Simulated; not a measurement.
Start from RbCaH$_{3}$ in the cubic perovskite structure (space group Pm-3m, No. 221; a = 4.472 Å).

Now apply this change: every lattice vector is shortened by 0.81 %; the atoms relax in the strained cell.

Levels (PAW): PBEsol (420 eV, no spin-orbit coupling); r2SCAN (500 eV, scalar-relativistic without spin-orbit coupling); HSE06 (420 eV, no SOC).

One geometry, relaxed with PBEsol, under each level:

```csv
level,band gap,lowest conduction level above the VBM at special points,pressure
PBEsol,3.02 eV,M 3.02 eV; R 4.42 eV; X 5.68 eV; Γ 6.19 eV,0.65 GPa
r2SCAN,3.73 eV,M 3.73 eV; R 5.10 eV; X 6.43 eV; Γ 6.99 eV,1.52 GPa
HSE06,4.42 eV,M 4.42 eV; R 5.96 eV; X 7.14 eV; Γ 8.05 eV,–
```

Single points use the geometry relaxed with PBEsol. Their cutoffs differ, which shifts pressures a little. The hybrid gap comes from the SCF mesh plus the semilocal run's edge points and a few special points and is an upper bound. Stability against distortions was not tested. Many cubic perovskites are stable only at high temperature; tilts and polar distortions were not tested.
